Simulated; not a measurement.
Start of a relaxation of zinc blende ZnSe, (110) cell, strained to CdS (held in plane at the lattice of CdS):

```yaml
crystal:
  lattice:
    - [4.19022, 0.00000, 0.00000]
    - [0.00000, 5.92528, 0.00000]
    - [0.00000, 0.00000, 3.95037]
  atoms:
    - { symbol: Zn, position: [0.00000, 0.00000, 0.00000] }
    - { symbol: Se, position: [0.50000, 0.25000, 0.00000] }
    - { symbol: Zn, position: [0.50000, 0.50000, 0.50000] }
    - { symbol: Se, position: [0.00000, 0.75000, 0.50000] }
```

Method: PBE (plane waves to 420 eV, PAW). Spin–orbit coupling is left out. Its k-point mesh 7×5×8, Fermi–Dirac width 0.01 eV.

Held fixed: cell quantities a, b, angles; free forces relaxed under 0.01 eV/Å.

Problem. What does it relax into, and how much energy is released?

Solution. The energy falls by 0.010 eV, and the end has space group Imm2, which the start had and the run cannot lower.

```yaml
crystal:
  lattice:
    - [4.19022, 0.00000, 0.00000]
    - [0.00000, 5.92528, 0.00000]
    - [0.00000, 0.00000, 3.96837]
  atoms:
    - { symbol: Zn, position: [0.00000, 0.00352, 0.00000] }
    - { symbol: Se, position: [0.50000, 0.24648, 0.00000] }
    - { symbol: Zn, position: [0.50000, 0.50352, 0.50000] }
    - { symbol: Se, position: [0.00000, 0.74648, 0.50000] }
```
